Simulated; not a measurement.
## A computed series for KCl: pressure series

The reference is KCl in the rock salt structure (space group Fm-3m, No. 225; a = 6.292 Å).

Cell and atoms are relaxed at each pressure.

Method: plane-wave PAW DFT at the r2SCAN level (unnamed code 500 eV), spin-orbit coupling left out.

Computed cases, in order: pressure −2 GPa; pressure −1 GPa; 0 GPa (base); pressure 0.3 GPa; pressure 0.7 GPa; pressure 1.5 GPa; pressure 3 GPa; pressure 5 GPa; pressure 7.5 GPa; pressure 10 GPa.

Question: Between which two neighbouring cases does the gap turn between direct and indirect?

Answer: Between pressure 5 GPa (6.50 eV, direct at Γ) and pressure 7.5 GPa (6.69 eV, indirect, Γ → X). The whole series: pressure −2 GPa: 5.34 eV, direct at Γ; pressure −1 GPa: 5.62 eV, direct at Γ; 0 GPa (base): 5.83 eV, direct at Γ; pressure 0.3 GPa: 5.88 eV, direct at Γ; pressure 0.7 GPa: 5.95 eV, direct at Γ; pressure 1.5 GPa: 6.07 eV, direct at Γ; pressure 3 GPa: 6.27 eV, direct at Γ; pressure 5 GPa: 6.50 eV, direct at Γ; pressure 7.5 GPa: 6.69 eV, indirect, Γ → X; pressure 10 GPa: 6.59 eV, indirect, Γ → X.

Load acts through the strain it causes; cell and atoms are relaxed under it. No phonon test of stability was made. All cases keep the rock salt structure. Real KCl goes over to the CsCl structure well below 5 GPa, so the turn found here belongs to a hypothetical compressed rock salt phase. The CsCl phase was not computed.
